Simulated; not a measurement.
# NaOH: response to strain

Take NaOH (space group P2_1/m, No. 11; layered, stacked along the Cartesian z axis) as the base.

```xyz
6
Lattice="3.4046 0.0000 0.0000 0.0000 3.3708 0.0000 -1.6873 0.0000 5.4420" Properties=species:S:1:pos:R:3 pbc="T T T"
Na     0.8674     0.8427     4.4561
Na     0.8499     2.5281     0.9859
H      2.5641     0.8427     2.2889
H     -0.8468     2.5281     3.1531
O     -0.8319     2.5281     4.1272
O      2.5492     0.8427     1.3148
```

Cartesian axes are those of the cell as printed.

Strains are applied to the cell and any free atomic positions relax; under biaxial strain the out-of-plane vector relaxes too.

Level of theory: PBEsol, no spin-orbit coupling.

Notes on the quantities. pressure: mean of the normal stresses, compression positive.

```csv
change,band gap,pressure,width of the top valence band,volume per atom
base,2.99 eV,0.00 GPa,1.04 eV,10.41 Å³
"biaxial strain −2.12 %, plane normal [001], relaxed out of plane",3.04 eV,1.68 GPa,1.11 eV,10.10 Å³
"biaxial strain +0.88 %, plane normal [001], relaxed out of plane",2.97 eV,-0.59 GPa,1.01 eV,10.54 Å³
uniaxial strain ε_xx = −1.60 %,3.05 eV,0.69 GPa,1.04 eV,10.24 Å³
uniaxial strain ε_zz = +3.75 %,2.84 eV,-0.51 GPa,1.00 eV,10.80 Å³
```

Stability against distortions was not tested. No dispersion term is included in the PBEsol runs.
